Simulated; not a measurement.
Structures of equal composition on the (0001) surface of hcp Ru: a layer of Ge in place of the second plane; a layer of Ge in place of the third plane. The slabs share one bottom face, and each structure is named by its start. These are constructed structures in small cells; real faces may alloy, dewet or reconstruct in larger ones, and not all known structures of the face are among them. Slabs of about 11 Å, Fermi-Dirac smearing of 0.1 eV. Bottom of the slabs: a bare face, its two planes held. Relaxed from the named starts with such symmetry as they have, on meshes of like density; energies extrapolated to zero smearing; spin only where a row says so; no spin-orbit coupling, no U. Brackets mark spin-polarised runs, whose order is one that fits the cell.

Method: PBE (plane waves to 420 eV, PAW).

**Question.** Order them by energy per 1x1 cell (lowest first) at the level PBE.

**Answer.** a layer of Ge in place of the second plane (0.000 eV), a layer of Ge in place of the third plane (0.326 eV)
